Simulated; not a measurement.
Surface: wurtzite AlN(10-10), 3x2 cell, 3 double layers, lowest double layer fixed; cell 9.3 x 10.0 Å; two cation sites carry OH and two anion sites H; about 6 Å thick over the host's atoms, 24 atoms held. Level of theory: PBE-D3(BJ) (plane waves to 420 eV, PAW). Sampling: 1x1x1 k points. The slab states were run without spin polarisation. Slab thickness, cell and mesh are as stated and are not converged limits. Energies are static: no zero-point or thermal part. Each state was relaxed from one prepared geometry.

One TMG a cell is brought to wurtzite AlN(10-10) with two OH and two H. Relaxed result near the molecule:

```
atom     x (Å)  y (Å)   z (Å)
------  ------  -----  ------
N(0)     0.015  1.836   7.187
Al(2)    1.539  2.488   6.407
N(3)     1.544  4.384   6.367
N(12)    0.001  6.868   7.214
Al(13)  -0.017  5.039   7.233
Al(37)   3.113  4.867   7.275
Al(50)  -1.537  2.485   6.446
N(51)   -1.554  4.375   6.383
O(72)    3.107  4.072   8.892
H(73)    3.172  3.117   8.594
O(74)   -3.108  4.716   9.040
H(75)   -3.480  3.907   9.415
H(76)    3.099  7.114   8.256
Ga(a0)   1.860  3.976  10.535
C(a1)    0.232  4.461   9.319
H(a2)    0.712  5.420   9.078
H(a3)    0.353  3.554   8.701
H(a4)   -0.766  4.584   9.742
C(a5)    1.952  2.042  10.956
H(a6)    1.679  1.467  10.059
H(a7)    2.960  1.744  11.275
H(a8)    1.251  1.776  11.757
C(a9)    2.469  5.494  11.646
H(a10)   3.501  5.338  11.986
H(a11)   2.436  6.433  11.076
H(a12)   1.833  5.621  12.533
```

### Question
What is the adsorption energy against the free TMG and the slab before, and how much of it is dispersion?

### Answer
-1.62 eV (negative: bound); the D3 term gives -0.68 eV of it. Bonds to the surface: Al(13)-C(a1) 2.18 Å, O(72)-Ga(a0) 2.07 Å.

Here TMG is trimethylgallium.
